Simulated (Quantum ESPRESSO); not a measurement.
Output of a Quantum ESPRESSO run (abridged):

```
     Message from routine setup:
     using ibrav=0 with symmetry is DISCOURAGED, use correct ibrav instead
     G-vector sticks info
     --------------------
     sticks:   dense  smooth     PW     G-vecs:    dense   smooth      PW
     Sum        4409    2205    663               145565    51523    8359

     bravais-lattice index     =            0
     lattice parameter (alat)  =      17.7486  a.u.
     unit-cell volume          =    1506.2967 (a.u.)^3
     number of atoms/cell      =           12
     number of atomic types    =            2
     number of electrons       =       168.00
     number of Kohn-Sham states=          101
     kinetic-energy cutoff     =      40.0000  Ry
     charge density cutoff     =     320.0000  Ry
     scf convergence threshold =      1.0E-09
     mixing beta               =       0.7000
     number of iterations used =            8  plain     mixing
     Exchange-correlation= SLA  PZ   NOGX NOGC
                           (   1   1   0   0   0   0   0)

     crystal axes: (cart. coord. in units of alat)
               a(1) = (   0.287114   0.165765   0.943444 )
               a(2) = (  -0.287114   0.165765   0.943444 )
               a(3) = (   0.000000  -0.331531   0.943444 )

     reciprocal axes: (cart. coord. in units 2 pi/alat)
               b(1) = (  1.741468  1.005437  0.353315 )
               b(2) = ( -1.741468  1.005437  0.353315 )
               b(3) = (  0.000000 -2.010874  0.353315 )

     ./la_lda_v1.uspp.F.UPF
     Pseudo is Ultrasoft + core correction, Zval = 11.0
     Using radial grid of  995 points,  8 beta functions with:
     Q(r) pseudized with  8 coefficients,  rinner =    1.700   1.700   1.700
                                                       1.700   1.700   1.700
                                                       1.700

     ./ir_lda_v1.2.uspp.F.UPF
     Pseudo is Ultrasoft + core correction, Zval = 15.0
   [... lines left out ...]
         6        Ir     tau(   6) = (  0.5774600  0.5774600  0.0852600  )
         7        Ir     tau(   7) = (  0.4225400  0.4225400  0.9147400  )
         8        Ir     tau(   8) = (  0.0852600  0.5774600  0.5774600  )
         9        Ir     tau(   9) = (  0.9147400  0.4225400  0.4225400  )
        10        Ir     tau(  10) = (  0.3313100  0.3313100  0.3313100  )
        11        Ir     tau(  11) = (  0.6686900  0.6686900  0.6686900  )
        12        Ir     tau(  12) = (  0.5000000  0.5000000  0.5000000  )

     number of k points=    19  Fermi-Dirac smearing, width (Ry)=  0.0073
                       cart. coord. in units 2pi/alat
        k(    1) = (   0.0000000   0.0000000   0.0000000), wk =   0.0160000
        k(    2) = (   0.0000000  -0.4021747   0.0706631), wk =   0.0960000
        k(    3) = (   0.0000000  -0.8043495   0.1413261), wk =   0.0960000
   [... 16 lines left out ...]

     Dense  grid:   145565 G-vectors     FFT dimensions: ( 108, 108, 108)

     Smooth grid:    51523 G-vectors     FFT dimensions: (  72,  72,  72)

     Initial potential from superposition of free atoms

     starting charge     163.4138, renormalised to     168.0000

     negative rho (up, down):  3.529E+00 0.000E+00
     Self-consistent Calculation

     iteration #  1     ecut=    40.00 Ry     beta= 0.70
     Davidson diagonalization with overlap

---- Real-time Memory Report at c_bands before calling an iterative solver
          1383 MiB given to the printing process from OS
           366 MiB allocation reported by mallinfo(arena+hblkhd)
------------------
     ethr =  1.00E-02,  avg # of iterations =  2.0

     negative rho (up, down):  2.386E+00 0.000E+00

     total energy              =   -1897.11809315 Ry
     estimated scf accuracy    <      60.14717547 Ry

     iteration #  2     ecut=    40.00 Ry     beta= 0.70
     Davidson diagonalization with overlap

---- Real-time Memory Report at c_bands before calling an iterative solver
          1647 MiB given to the printing process from OS
           421 MiB allocation reported by mallinfo(arena+hblkhd)
------------------
     ethr =  1.00E-02,  avg # of iterations = 16.1

     negative rho (up, down):  1.871E+00 0.000E+00

     total energy              =   -1912.20502656 Ry
   [... lines left out ...]
     estimated scf accuracy    <      66.59056673 Ry

   [... 16 blocks of this kind left out ...]

     iteration # 20     ecut=    40.00 Ry     beta= 0.70
     Davidson diagonalization with overlap

---- Real-time Memory Report at c_bands before calling an iterative solver
          1657 MiB given to the printing process from OS
           433 MiB allocation reported by mallinfo(arena+hblkhd)
------------------
     ethr =  3.11E-12,  avg # of iterations =  2.3

     negative rho (up, down):  2.969E+00 0.000E+00

     total energy              =   -1944.01961316 Ry
     estimated scf accuracy    <          1.1E-09 Ry

     iteration # 21     ecut=    40.00 Ry     beta= 0.70
     Davidson diagonalization with overlap

---- Real-time Memory Report at c_bands before calling an iterative solver
          1657 MiB given to the printing process from OS
           433 MiB allocation reported by mallinfo(arena+hblkhd)
------------------
     ethr =  6.27E-13,  avg # of iterations =  4.2

     negative rho (up, down):  2.969E+00 0.000E+00
     End of self-consistent calculation

          k = 0.0000 0.0000 0.0000 (  6387 PWs)   bands (ev):

   -30.5661 -30.4634 -30.3309 -30.0509 -30.0509 -30.0457 -30.0457 -29.9802
   -29.9802 -29.9801 -29.9415 -29.8805 -29.8805 -29.8163 -29.7234 -29.7234
   -29.6948 -29.6948 -29.6619 -29.6619 -29.6433 -29.6433 -29.5972 -29.5972
   -29.5896 -29.4321 -29.4321 -13.0584 -12.9020 -12.7848   2.8181   2.8181
     2.9094   3.1522   3.2779   3.2779   3.6135   3.6200   3.6200  10.1237
    11.6362  12.6047  12.6861  13.3243  13.3243  13.3489  13.5790  13.5790
    14.2622  14.2622  14.3087  14.6093  14.6093  14.9857  15.1155  15.1155
    15.2176  15.4269  15.4269  15.7213  16.4009  16.4009  16.7375  16.9252
    16.9252  17.0759  17.0759  17.3518  17.3660  17.3660  17.4428  17.7066
    17.7066  18.0143  18.0475  18.0475  18.1937  18.4000  18.4000  18.5879
    18.5879  18.8659  18.8659  19.4479  19.4479  19.5489  19.6216  19.6918
    20.0097  20.0097  20.4024  20.4024  20.9395  20.9398  21.3859  21.3859
    21.4639  21.5144  21.5144  21.8146  21.8148

     occupation numbers
     1.0000   1.0000   1.0000   1.0000   1.0000   1.0000   1.0000   1.0000
     1.0000   1.0000   1.0000   1.0000   1.0000   1.0000   1.0000   1.0000
     1.0000   1.0000   1.0000   1.0000   1.0000   1.0000   1.0000   1.0000
     1.0000   1.0000   1.0000   1.0000   1.0000   1.0000   1.0000   1.0000
     1.0000   1.0000   1.0000   1.0000   1.0000   1.0000   1.0000   1.0000
     1.0000   1.0000   1.0000   1.0000   1.0000   1.0000   1.0000   1.0000
     1.0000   1.0000   1.0000   1.0000   1.0000   1.0000   1.0000   1.0000
     1.0000   1.0000   1.0000   1.0000   1.0000   1.0000   1.0000   1.0000
     1.0000   1.0000   1.0000   1.0000   1.0000   1.0000   1.0000   1.0000
     1.0000   0.9998   0.9998   0.9998   0.9991   0.9927   0.9927   0.9542
     0.9542   0.5640   0.5640   0.0038   0.0038   0.0014   0.0007   0.0003
     0.0000   0.0000   0.0000   0.0000   0.0000   0.0000   0.0000   0.0000
     0.0000   0.0000   0.0000   0.0000   0.0000

          k = 0.0000-0.4022 0.0707 (  6421 PWs)   bands (ev):

   [... lines left out ...]
     the Fermi energy is    18.8916 ev
!    total energy              =   -1944.01961316 Ry
   [... lines left out ...]

     Forces acting on atoms (cartesian axes, Ry/au):

     atom    1 type  1   force =     0.00000000    0.00000000   -0.00161213
     atom    2 type  1   force =    -0.00000000    0.00000000    0.00161213
     atom    3 type  1   force =     0.00000000    0.00000000    0.00000000
     atom    4 type  2   force =     0.00020315   -0.00011729   -0.00196402
     atom    5 type  2   force =    -0.00020315    0.00011729    0.00196402
     atom    6 type  2   force =    -0.00000000    0.00023458   -0.00196402
     atom    7 type  2   force =     0.00000000   -0.00023458    0.00196402
     atom    8 type  2   force =    -0.00020315   -0.00011729   -0.00196402
     atom    9 type  2   force =     0.00020315    0.00011729    0.00196402
     atom   10 type  2   force =     0.00000000    0.00000000    0.00540859
     atom   11 type  2   force =     0.00000000    0.00000000   -0.00540859
     atom   12 type  2   force =     0.00000000   -0.00000000   -0.00000000

     Total force =     0.009337     Total SCF correction =     0.000041

     negative rho (up, down):  2.969E+00 0.000E+00
          total   stress  (Ry/bohr**3)                   (kbar)     P=      -90.84
  -0.00061851   0.00000000   0.00000000          -90.99        0.00        0.00
  -0.00000000  -0.00061851   0.00000000           -0.00      -90.99        0.00
   0.00000000   0.00000000  -0.00061546            0.00        0.00      -90.54

   JOB DONE.
```

Task: Write an input that gives this output.

Result: Other spellings and defaults could give the same log, and not every line can be read from it. The input that was run (DFT, LDA (PZ), plane waves, GBRV 1.5 ultrasoft (LDA) pseudopotentials):

```fortran
&control
   calculation = 'scf',
   prefix = 'scf',
   outdir = './out',
   pseudo_dir = './',
   verbosity = 'high',
   tprnfor = .true.,
   tstress = .true.,
/
&system
   ibrav = 0,
   nat = 12,
   ntyp = 2,
   ecutwfc = 40,
   ecutrho = 320,
   occupations = 'smearing',
   smearing = 'fermi-dirac',
   degauss = 0.0073499,
/
&electrons
   conv_thr = 1.0d-9,
/
ATOMIC_SPECIES
La   138.9055  la_lda_v1.uspp.F.UPF
Ir   192.2170  ir_lda_v1.2.uspp.F.UPF
ATOMIC_POSITIONS crystal
La    0.1395700000    0.1395700000    0.1395700000
La    0.8604300000    0.8604300000    0.8604300000
La    0.0000000000    0.0000000000    0.0000000000
Ir    0.5774600000    0.0852600000    0.5774600000
Ir    0.4225400000    0.9147400000    0.4225400000
Ir    0.5774600000    0.5774600000    0.0852600000
Ir    0.4225400000    0.4225400000    0.9147400000
Ir    0.0852600000    0.5774600000    0.5774600000
Ir    0.9147400000    0.4225400000    0.4225400000
Ir    0.3313100000    0.3313100000    0.3313100000
Ir    0.6686900000    0.6686900000    0.6686900000
Ir    0.5000000000    0.5000000000    0.5000000000
K_POINTS automatic
5 5 5  0 0 0
CELL_PARAMETERS bohr
   5.0958824332     2.9421090946    16.7448442931
  -5.0958824332     2.9421090946    16.7448442931
   0.0000000000    -5.8842181891    16.7448442931
```

The starting cell comes from a database of computed structures (which also holds hypothetical and non-ambient phases and stackings), without a prior relaxation at this level. Spin polarisation is off. With a pressure of about -9 GPa the cell is away from its equilibrium volume at this level.
